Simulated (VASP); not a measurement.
## InP: energy against the displacement of an atom

InP (zinc blende, F-43m, 25.380 Å³/atom and stress up to 0.02 GPa in the relaxed cell, cube axes along x, y and z) under a displacement u of the P atom at (1.469, 1.469, 1.469) Å, one of 2 in the cell, and of all its periodic images, along (1, 1, 1). PBEsol in VASP (plane waves, PAW), 480 eV, 10×10×10 Γ-centred mesh, Gaussian smearing 0.05 eV; the cell and the other atoms are held.

Here u stands for displacement and y for E less E0.

```
displacement (Å)  E less E0 (meV/cell)
----------------  --------------------
-0.180                               ?
-0.070                            20.8
-0.040                             6.6
-0.020                             1.6
0.000                              0.0
0.020                              1.5
0.040                              6.0
0.070                             17.6
```

Fit y of the 7 rows that show it with a parabola. Least squares gives y = 0.00 - 18.12·u + 3919.6·u². Residuals (row less fit): 0.33, -0.40, -0.33, 0.00, 0.29, 0.45, -0.34; standard error 0.44 (degrees of freedom: 4). Twice the quadratic coefficient is the force constant of this zone-centre displacement, 7.8 ± 0.2 eV/Å².

**Question.** What does the fit predict for y at u = -0.180, and how far is the calculated value from it?

**Answer.** y = 0.00 - 18.12 × (-0.18) + 3919.6 × (-0.18)² = 130.26 meV/cell. The calculation gives 156.5 meV/cell, 26.24 meV/cell above the prediction (16.8 % of the range of y in the table). The row lies outside the fitted rows, so this is an extrapolation. From the scatter of the fitted rows alone, a prediction at this place has a standard error of 2.75 meV/cell, so the miss is 9.5 times that.

A polynomial of degree 3 through the 12 other runs of the series gives 155.0 there, so most of the miss is curvature that the fit leaves out. Rows are the converged runs of the series near zero and its far end, less any whose ions stayed unrelaxed beside relaxed ones; series whose fitted rows scatter by over a few per cent of the range, as at a crossing or softening among them, aren't shown in this form. Most that stay on the fit to the last digits aren't either.
